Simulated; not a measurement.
**Contacts of Nb**

Plane-wave PAW runs of the program at PBE, 420 eV, without spin–orbit coupling and spin-polarised for magnetic metals alone: periodic stacks cut from bulk faces, the metal strained to the host (the tables give the mean of two in-plane strains, which are -4.0 and +1.9% in (1) and -4.6 and +1.2% in (3)), one local minimum each, barriers from the potential line-up. PBE gaps are too small, so electron and hole barriers sum to less than measured.

| metal face | host face | atoms; faces of host | metal; metal's strain (%) |
|---|---|---|
| (1) Nb (110) | GaP-zb (001) | 57; P/P | Nb/Nb; -1.1 |
| (2) Nb (110) | MgO-rs (110) | 52; MgO/MgO | Nb/Nb; +4.9 |
| (3) Nb (110) | Si (001) | 60; Si/Si | Nb/Nb; -1.7 |
| (4) Nb (110) | Si (110) | 56; Si/Si | Nb/Nb; -4.6 |

Estimate the barriers.


| metal face | host face | atoms; faces of host | metal; metal's strain (%) | hole barrier (eV) | electron barrier (eV) |
|---|---|---|---|---|
| (1) Nb (110) | GaP-zb (001) | 57; P/P | Nb/Nb; -1.1 | 0.85 | 0.72 |
| (2) Nb (110) | MgO-rs (110) | 52; MgO/MgO | Nb/Nb; +4.9 | 3.35 | 1.11 |
| (3) Nb (110) | Si (001) | 60; Si/Si | Nb/Nb; -1.7 | 0.25 | 0.36 |
| (4) Nb (110) | Si (110) | 56; Si/Si | Nb/Nb; -4.6 | 0.52 | 0.09 |
